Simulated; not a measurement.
## TiC, response to strain

Consider TiC in the rock salt structure (space group Fm-3m, No. 225; a = 4.333 Å; relaxed with 0.1 eV smearing). Axes: x, y, z lie along the cube axes.

Strains are applied to the cell and any free atomic positions relax; under biaxial strain the out-of-plane vector relaxes too.

All numbers come from PBE, scalar-relativistic without spin-orbit coupling, earlier PAW set.

Candidates:
(a) uniaxial strain ε_xx = −0.93 %
(b) uniaxial strain ε_xx = +3.52 %
(c) biaxial strain +1.16 %, plane normal [111], relaxed out of plane

Notes on the quantities. energy relative to the base: free energy F.

Question: Order them by energy relative to the base, highest first.

Answer: (b) uniaxial strain ε_xx = +3.52 % (+18 meV/atom), (c) biaxial strain +1.16 %, plane normal [111], relaxed out of plane (+4.4 meV/atom), (a) uniaxial strain ε_xx = −0.93 % (+1.4 meV/atom)

Whether these cells are dynamically stable was not tested. The final runs are not spin-polarised.
